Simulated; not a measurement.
A computed series for Sc: response to strain

Take Sc in the hcp (Mg type) structure (space group P6_3/mmc, No. 194; a = 3.3180 Å, c = 5.1860 Å; relaxed with 0.1 eV smearing) as the base. Axes: x lies along a and z along c of the hexagonal cell.

Strains are applied to the cell and any free atomic positions relax; under biaxial strain the out-of-plane vector relaxes too.

The values are results of Kohn–Sham DFT with the PBE functional, run with PAW and 420 eV plane waves, spin-orbit coupling left out, earlier PAW set, not measurements.

Notes on the quantities. pressure: mean of the normal stresses, compression positive.

| case | shortest interatomic distance | space group | pressure |
|---|---|---|---|
| base | 3.224 Å | P6_3/mmc (No. 194) | 0.0 GPa |
| biaxial strain −2.30 %, plane normal [001], relaxed out of plane | 3.228 Å | P6_3/mmc (No. 194) | 2.0 GPa |
| biaxial strain −2.29 %, plane normal [001], relaxed out of plane | 3.228 Å | P6_3/mmc (No. 194) | (withheld) |
| biaxial strain +0.68 %, plane normal [001], relaxed out of plane | 3.224 Å | P6_3/mmc (No. 194) | -0.5 GPa |
| isotropic strain −0.62 % | 3.204 Å | P6_3/mmc (No. 194) | 1.0 GPa |
| uniaxial strain ε_zz = −0.63 % | (withheld) | P6_3/mmc (No. 194) | 0.3 GPa |
| uniaxial strain ε_zz = +2.20 % | 3.270 Å | P6_3/mmc (No. 194) | -1.1 GPa |
| uniaxial strain ε_zz = +4.76 % | 3.318 Å | P6_3/mmc (No. 194) | -2.2 GPa |
| tensor shear ε_yz = +3.97 % | 3.112 Å | C2/m (No. 12) | 0.1 GPa |
| tensor shear ε_xz = −0.65 % | (withheld) | C2/c (No. 15) | 0.0 GPa |

Task: What belongs in the blanks?

Result: 
- biaxial strain −2.29 %, plane normal [001], relaxed out of plane, pressure: 1.9 GPa
- uniaxial strain ε_zz = −0.63 %, shortest interatomic distance: 3.211 Å
- tensor shear ε_xz = −0.65 %, shortest interatomic distance: 3.207 Å

No phonon test of stability was made. All final runs are without spin polarisation.
